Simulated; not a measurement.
Here is the system:

```yaml
crystal:
  lattice:
    - [-0.05857, 3.05300, 3.05300]
    - [3.05300, -0.05857, 3.05300]
    - [3.05300, 3.05300, -0.05857]
  atoms:
    - { symbol: Pb, position: [0.00000, 0.00000, 0.00000] }
    - { symbol: Se, position: [0.50000, 0.50000, 0.50000] }
```

The numbers are results of r2SCAN with spin-orbit coupling, rigid bands (plane waves, PAW), not measurements. Condition of this run: uniaxial stress along [111] of 1 GPa (compression positive) (the target of the relaxation). How the cell was made: cell and atoms relaxed with r2SCAN, then loaded as said.

Is this a good metal at this level?

No. No gap is resolved, and few carriers conduct, as in a semimetal or a zero-gap semiconductor. N(E_F) = 0.0049 states/eV a cell at 300 K and the Drude plasma energy along each Cartesian axis is 0.22 eV, far under that of a simple or noble metal.
